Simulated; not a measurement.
# (MgTe)4/(ZnTe)5 zinc blende (111) superlattice on ZnTe (MgTe held in this type, which need not be the stable form)

A (111) superlattice of 4 double layers of MgTe and 5 of ZnTe (both in the zinc blende type), in-plane lattice that of ZnTe; the cell holds Mg4Te9Zn5 (MgTe held in this type, which need not be the stable form). Offsets are the edge of ZnTe less that of MgTe.

The numbers are results of PBE (plane waves to 420 eV, PAW), not measurements. Spin–orbit coupling is left out; with elements this heavy it can move edges by tenths of an eV. Its k-point mesh 6×6×1, Fermi–Dirac width 0.01 eV.

The period is 33.47 Å and the in-plane lattice vector comes out as 4.370 Å. The strain of bulk MgTe held on this lattice, in plane and along the normal is -5.07 %, then +4.00 %. The PBE gap of the superlattice over the mesh and listed points off it is 1.29 eV, the slope of the mean potential energy in MgTe is -1.1 MV/cm × e and the slope of the mean potential energy in ZnTe comes out as +0.6 MV/cm × e. The valence offset, ZnTe less MgTe (PBE) is +0.36 eV, the conduction offset, ZnTe less MgTe (PBE) comes out as -0.77 eV and the alignment (PBE) is type I (straddling).

```
CELL_PARAMETERS angstrom
      4.36992     0.00000     0.00000
     -2.18496     3.78446     0.00000
      0.00000     0.00000    33.47101
ATOMIC_POSITIONS crystal
  Mg 0.00000 0.00000 0.00207
  Te 0.00000 0.00000 0.08591
  Mg 0.33333 0.66667 0.11892
  Te 0.33333 0.66667 0.20271
  Mg 0.66667 0.33333 0.23570
  Te 0.66667 0.33333 0.31950
  Mg 0.00000 0.00000 0.35249
  Te 0.00000 0.00000 0.43665
  Zn 0.33333 0.66667 0.46376
  Te 0.33333 0.66667 0.54347
  Zn 0.66667 0.33333 0.57015
  Te 0.66667 0.33333 0.64999
  Zn 0.00000 0.00000 0.67668
  Te 0.00000 0.00000 0.75648
  Zn 0.33333 0.66667 0.78319
  Te 0.33333 0.66667 0.86298
  Zn 0.66667 0.33333 0.88961
  Te 0.66667 0.33333 0.96941
```
